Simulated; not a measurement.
**Pressure series in HfN**

Base system: HfN in the rock salt structure (space group Fm-3m, No. 225; a = 4.548 Å).

Cell and atoms are relaxed at each pressure.

Calculations: PBE (PAW; 420 eV plane waves; no spin-orbit coupling), earlier PAW set.

```json
[
 {"change": "base", "density": "13.59 g/cm³", "shortest interatomic distance": "2.274 Å"},
 {"change": "pressure −2 GPa", "density": "13.49 g/cm³", "shortest interatomic distance": "(withheld)"},
 {"change": "pressure −1 GPa", "density": "(withheld)", "shortest interatomic distance": "2.277 Å"},
 {"change": "pressure 3 GPa", "density": "13.74 g/cm³", "shortest interatomic distance": "2.266 Å"},
 {"change": "pressure 7 GPa", "density": "13.94 g/cm³", "shortest interatomic distance": "2.255 Å"},
 {"change": "pressure 15 GPa", "density": "14.30 g/cm³", "shortest interatomic distance": "2.236 Å"},
 {"change": "pressure 30 GPa", "density": "14.92 g/cm³", "shortest interatomic distance": "2.204 Å"},
 {"change": "pressure 50 GPa", "density": "15.65 g/cm³", "shortest interatomic distance": "2.170 Å"},
 {"change": "pressure 75 GPa", "density": "16.44 g/cm³", "shortest interatomic distance": "2.134 Å"},
 {"change": "pressure 100 GPa", "density": "17.15 g/cm³", "shortest interatomic distance": "2.105 Å"}
]
```

**Question.** Some entries are withheld; estimate them.

**Answer.** 
- pressure −2 GPa, shortest interatomic distance: 2.280 Å
- pressure −1 GPa, density: 13.54 g/cm³

Load acts through the strain it causes; cell and atoms are relaxed under it. Stability against distortions was not tested. No other phases were tried under pressure. The final runs are not spin-polarised. An odd electron count without spin: HfN.
